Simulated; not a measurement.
A set of cells, compared by their Bader charge of Ag.

Cell A: a sheet of composition Al16AgO24 laid out as a (0001) plane of Al2O3 (corundum, R-3c), 41 atoms, hexagonal cell of 9.62 Å (80.1 Å²), symmetry P1 within 0.02 Å, 4.7 Å thick under 17 Å of vacuum, in-plane vectors held at the crystal's; planes from bottom to top: Al4O12 | Al8 | Al4O12 | Ag; added, foreign or displaced atoms, above the top plane and within the planes: two times Al bound to 3 O at 1.71 Å; Al bound to 3 O at 1.71–1.73 Å; Al bound to 3 O at 1.73–1.75 Å, with Ag next to this Al and to an O of the top plane; a model cell; spin state with PBE: net moment 1.0 μB a cell, k-point mesh 3×3×1.
```xyz
41
Lattice="9.6175 0.0000 0.0000 -4.8087 8.3290 0.0000 0.0000 0.0000 21.5222" Properties=species:S:1:pos:R:3 pbc="T T T"
Al     2.4328     1.4051     8.5413
Al     0.0222     2.8062     9.9647
Al     2.4340     1.4226    11.3342
Al     0.0355     0.0334     9.9165
O      3.2810    -0.0452     8.8628
O     -1.5281     2.8835     8.8652
O      0.7512     1.4365     8.8607
O      1.5978     2.8900    11.0417
O     -0.8362     4.1093    11.0508
O     -0.6914     1.4060    11.0250
Al     0.0147     5.5870     8.5314
Al    -2.3932     6.9742     9.9429
Al    -0.0094     5.5783    11.3172
Al    -2.3944     4.1935     9.9430
O      0.8567     4.1487     8.9116
O      5.6890     7.0610     8.8339
O     -1.6557     5.5832     8.8739
O     -0.8291     7.0512    11.0422
O     -3.2224     8.2981    11.0233
O     -3.1256     5.5842    11.0031
Al     7.2405     1.4341     8.5392
Al     4.8423     2.8073     9.9186
Al     7.2420     1.4200    11.3312
Al     4.8320     0.0324     9.9617
O      3.2692     8.3014     8.8376
O      3.2662     2.8676     8.8448
O      5.5592     1.4056     8.8611
O      6.3921     2.8719    11.0256
O      4.0182     4.1610    10.9510
O      4.1182     1.4284    11.0261
Al     4.8222     5.5850     8.6977
Al     2.4421     6.9817     9.9144
Al     4.8468     5.5815    11.5412
Al     2.4428     4.1876     9.9281
O      5.6874     4.1085     8.8356
O      0.8597     7.0269     8.8968
O      3.1065     5.5822     8.8425
O      4.0199     7.0030    10.9411
O      1.6020     8.2785    11.0357
O      1.7121     5.5881    11.1162
Ag     2.8741     5.6849    13.2290
```

Cell B: a sheet of composition Al16AgO24 laid out as a (0001) plane of Al2O3 (corundum, R-3c), 41 atoms, hexagonal cell of 9.62 Å (80.1 Å²), symmetry P3 within 0.02 Å, 4.5 Å thick under 16 Å of vacuum, in-plane vectors held at the crystal's; planes from bottom to top: Al4O12 | Al8 | Al4O12 | Ag, its two faces unlike (dipole correction applied); added, foreign or displaced atoms, above the top plane and within the planes: four times Al bound to 3 O at 1.71 Å; Al bound to 6 O at 1.90 Å; Ag above a hollow of three O, its nearest neighbours, with 4 Al farther off at 3.22 Å; a model cell; spin state with PBE: net moment 1.0 μB a cell, k-point mesh 3×3×1.
```xyz
41
Lattice="9.6175 0.0000 0.0000 -4.8087 8.3290 0.0000 0.0000 0.0000 20.5293" Properties=species:S:1:pos:R:3 pbc="T T T"
Al     2.4098     1.3702     8.5652
Al    -0.0107     2.7773     9.9037
Al     2.4101     1.3939    11.3959
Al     0.0065     0.0050     9.9390
O      3.2518    -0.0865     8.8669
O     -1.5709     2.8500     8.8409
O      0.7215     1.3866     8.8495
O      1.5828     2.8501    10.9634
O     -0.8297     4.0975    10.9951
O     -0.7198     1.3954    11.0117
Al    -0.0183     5.5570     8.5652
Al    -2.4044     6.9408     9.9621
Al     0.0021     5.5449    11.3959
Al    -2.4120     4.1676     9.9390
O      0.8317     4.0861     8.7955
O      5.6621     7.0239     8.8669
O     -1.7008     5.5561     8.8669
O     -0.8320     7.0010    11.0372
O     -3.2427     8.2724    11.0372
O     -3.1384     5.5490    11.0372
Al     7.2131     1.3882     8.5310
Al     4.8133     2.7666     9.9037
Al     7.2131     1.3882    11.3274
Al     4.8099    -0.0082     9.9390
O      3.2536     8.2644     8.8409
O      3.2586     2.8417     8.7955
O      5.5303     1.3791     8.8409
O      6.3645     2.8434    11.0117
O      3.9534     4.1102    10.9634
O      4.0794     1.3972    10.9951
Al     4.8216     5.5663     8.5652
Al     2.4106     6.9497     9.9037
Al     4.8010     5.5548    11.3959
Al     2.4044     4.1645     9.8120
O      5.6515     4.0961     8.8495
O      0.8401     7.0108     8.8495
O      3.1228     5.5657     8.7955
O      3.9634     6.9988    10.9951
O      1.5684     8.2546    11.0117
O      1.6769     5.5331    10.9634
Ag     2.4044     4.1645    13.0428
```

Computed with an electronic-structure code (plane waves, PAW), the program's default PAW set, cutoff 420 eV. The structures are at rest with PBE, within the held lattices. Neutral cells; Fermi-Dirac smearing of at most 0.05 eV in the solids, energies taken to zero width. Both cells are relaxed on a coarser mesh till forces fall under 0.03 eV/Å, B from a start prepared with the learned potential CHGNet within its symmetry, A without such preparation. No structure search was made; lower ones may exist. Spin states are those reached from the starting moments, not proven ground states. No correction for cell size. A dispersion term ran beside these levels; it doesn't touch the electrons. Electrons of density maxima off the nuclei are shared among the atoms. Mean over the atoms, with the range where they differ; positive means electrons lost.

Give the Bader charge of Ag (e) at the level PBE, cell by cell.


```
system    PBE
------  -----
A       -0.01
B        0.05
```

With PBE the value of B exceeds that of A by 0.06 e.

The program is a first-principles code.
